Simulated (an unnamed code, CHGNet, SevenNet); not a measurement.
**Rutile ZnF2, formation enthalpy**

Reference value: -2.64 eV/atom (measured, 298 K, not corrected to a static lattice; as tabulated in Zhang et al. (2018), doi:10.1038/s41524-018-0065-z).

```tsv
level (code)	value (eV/atom)
CHGNet 0.3.0 (CHGNet)	-2.505
CHGNet-r²SCAN (CHGNet)	[?]
SevenNet-l3i5 (SevenNet)	-2.356
LDA (unnamed code)	-2.497
PBE (unnamed code)	-2.292
PBEsol (unnamed code)	-2.296
PBE-D3(BJ) (unnamed code)	[?]
PBE-D4 (unnamed code)	[?]
rVV10 (unnamed code)	-2.425
r²SCAN (unnamed code)	[?]
HSE06 (unnamed code)	-2.501
PBE0 (unnamed code)	-2.507
```

Question: Complete the blanks.

Answer: 
- CHGNet-r²SCAN (CHGNet), value (eV/atom): -2.571
- PBE-D3(BJ) (unnamed code), value (eV/atom): -2.283
- PBE-D4 (unnamed code), value (eV/atom): -2.317
- r²SCAN (unnamed code), value (eV/atom): -2.591

Differences against the reference: CHGNet 0.3.0 +0.135 eV/atom, CHGNet-r²SCAN +0.069 eV/atom, SevenNet-l3i5 +0.284 eV/atom, LDA +0.143 eV/atom, PBE +0.348 eV/atom, PBEsol +0.344 eV/atom, PBE-D3(BJ) +0.357 eV/atom, PBE-D4 +0.323 eV/atom, rVV10 +0.215 eV/atom, r²SCAN +0.049 eV/atom, HSE06 +0.139 eV/atom, PBE0 +0.133 eV/atom.

Leaving aside CHGNet 0.3.0, CHGNet-r²SCAN, SevenNet-l3i5, which can be fitted to such values or carry a doubt: The best agreement in this table is that of r²SCAN (+0.049 eV/atom). Farthest off: PBE (+0.348 eV/atom), PBE-D3(BJ) (+0.357 eV/atom). All 9 levels lie above the reference here, but a second code gives values about 0.08 eV per F atom lower. That is comparable to r²SCAN's whole difference, so the sign of that difference isn't settled.

The measured value isn't corrected to a static lattice, so vibrations enter the comparison.  CHGNet 0.3.0, CHGNet-r²SCAN, SevenNet-l3i5: a reference is a gas molecule, outside the model's training data. CHGNet 0.3.0: the energies of CHGNet 0.3.0 hold corrections fitted to measured formation enthalpies. HSE06, PBE0: hybrids on metals are sensitive to the k mesh and can open a false gap. The ZnF2 cell is relaxed at each level, except for PBE0, which takes the r²SCAN cell. For both hybrids, zinc metal is a single point at a fixed cell. The unnamed code's density-functional and Hartree–Fock values are scalar-relativistic unless marked +SOC, with PAW data made under PBE.

Machine-learned potentials (CHGNet 0.3.0, CHGNet-r²SCAN, SevenNet-l3i5) are trained on DFT data, which may include these solids.

Differences are worked out from the printed values.
